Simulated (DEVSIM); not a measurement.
**abrupt GaP p-n junction**

System: abrupt GaP p-n junction, at 300 K.

```tsv
layer (left to right)	material	thickness (μm)	Nd (cm⁻³)	Na (cm⁻³)	τn (s)	τp (s)
1	GaP	82.0	-	3.7e15	6.4e-7	6.4e-7
2	GaP	13.0	4.6e17	-	6.4e-7	6.4e-7
```

Left contact: ohmic. Right contact: ohmic. Voltage is applied to the left contact. Recombination: SRH at mid-gap, radiative. Mobility is μmin + (μ − μmin)/(1 + (N/Nref)^α).

This is a model device: material constants are rounded textbook-type values typed into the input, and sizes, dopings and lifetimes were drawn at random. Values at 300 K.

```
parameter         GaP
-------------  ------
gap (eV)         2.26
affinity (eV)     3.8
permittivity     11.1
Nc (cm⁻³)      1.8e19
Nv (cm⁻³)      1.9e19
μn (cm²/Vs)       250
μp (cm²/Vs)       150
μn,min             10
μp,min             10
Nref,n         4.4e18
Nref,p           1e18
αn                0.8
αp               0.85
B (cm³/s)       1e-13
```

Simulated with DEVSIM: 1D drift-diffusion, Boltzmann statistics, complete ionisation; no tunnelling, impact ionisation, image-force lowering or self-heating.

The potential step across the device at zero bias is 1.944 V and the largest field in the device at zero bias is 55000 V/cm. The dark forward voltage at 1 A/cm² is 1.867 V. The dark forward voltage at 100 A/cm² is 2.583 V.

Small-signal capacitance in reverse bias (quasi-static):

```
V (V)  C (nF/cm²)
-----  ----------
-0.1         12.1
-0.25        11.7
-0.5         11.0
-0.75        10.5
-1           10.0
-1.5         9.24
-2           8.62
-2.5         8.12
-3.25        7.50
-4           7.00
-5           6.48
```

Dark forward current:

(V (V), J (A/cm²)): (0.50, 1.1e-14); (0.85, 1.1e-11); (1.05, 6.2e-10); (1.25, 3.6e-8); (1.45, 3.4e-6); (1.65, 0.0028); (1.85, 0.80); (2.05, 6.0); (2.25, 23); (2.45, 61); (2.65, 120); (2.85, 210); (3.05, 330); (3.25, 460)
